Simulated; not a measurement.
## Carrier properties of ZnSe under load (space group Imm2)

Given:

```
ZnSe
1.0
   -0.01745     2.79947     2.83737
    2.79947    -0.01745     2.83737
    2.78202     2.78202     0.00000
Zn Se
1 1
Cartesian
  0.00000   0.00000   0.00631
  4.17303   4.17303   4.24975
```

These are PBEsol with spin-orbit coupling, rigid bands (plane waves, PAW) values and carry that method's errors. Condition of this run: uniaxial stress along [110] of 1 GPa (compression positive) (the target of the relaxation). Geometry: cell and atoms relaxed with PBEsol, then loaded as said.

```yaml
band_gap: 1.10 eV
electron conductivity mass (300 K, dilute): 0.101 mₑ
hole conductivity mass (300 K, dilute): 0.51 (x), 0.51 (y), 0.70 (z) mₑ
effective density of states N_c (300 K): 7.7e17 cm⁻³
effective density of states N_v (300 K): 1.1e19 cm⁻³
density_of_states_mass_electrons: 0.098 mₑ
density_of_states_mass_holes: 0.58 mₑ
Seebeck coefficient, n-type 1e19 cm⁻³, 300 K: -65 μV/K
Seebeck coefficient, p-type 1e19 cm⁻³, 300 K: 275 μV/K
```

Rigid bands; masses and Seebeck coefficients take one relaxation time τ for all states and one kind of carrier; polarons and phonon drag are left out. The hole masses come from the diagonal elements of the conductivity tensor, and x and y are not its principal axes: the load gives it a large xy element, so holes are much lighter along the stress axis [110] than across it in the xy plane.
